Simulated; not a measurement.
Point defect Al vacancy + 2 H in wurtzite AlN

Level of theory: PBE, PAW (plane waves to 420 eV). The supercell holds 96 host sites (3×2×2 repeats of the orthorhombic cell of wurtzite, not of its primitive cell), with a 2×2×2 shifted k-point sampling for the final energies. Sites at the start: the Al site; 2 H on the vacancy's neighbours. Energies of charged states are corrected for periodic images (point charge plus alignment at distant sites). Dielectric constants: PBE linear response of the host. Host gap at this level: 4.03 eV. Finite-size and sampling errors can reach tenths of an eV here. Levels are measured in PBE's own, too narrow, gap. Spin–orbit coupling is left out. Each state is the lowest found from its start.

Formation energies E_f are given with the Fermi level at the valence-band maximum. Chemical conditions: Al-rich (Δμ(Al) = 0.00 eV, Δμ(H) = -0.003 eV, bounded by AlH3 (R-3c); only phases computed here count, gases as isolated molecules at 0 K); N-rich (Δμ(Al) = -2.74 eV, Δμ(H) = -0.34 eV, bounded by NH3 molecule; only phases computed here count, gases as isolated molecules at 0 K). Reference phases: Al: fcc Al, H: H2 molecule in a box.

```tsv
charge	moment (μB)	largest move off a lattice site (Å)	image correction with alignment (eV)	E_f, Al-rich (eV)	E_f, N-rich (eV)
+1†	not spin-polarised	0.24	0.03	–	–
0	1.0	0.18	0.00	4.41	2.34
−1	not spin-polarised	0.18	0.37	5.48	3.41
```

† Not settled in this cell, so no level is given: charge +1: no spin-polarised start tried, level within 0.1 eV of a band edge or past it.

Transition levels above the valence-band maximum: ε(0/−1) = 1.07 eV. With a charge missing or unsettled, these needn't be thermodynamic levels.

Flagged in the runs: a host whose relaxation on this sampling wasn't shown to rest.
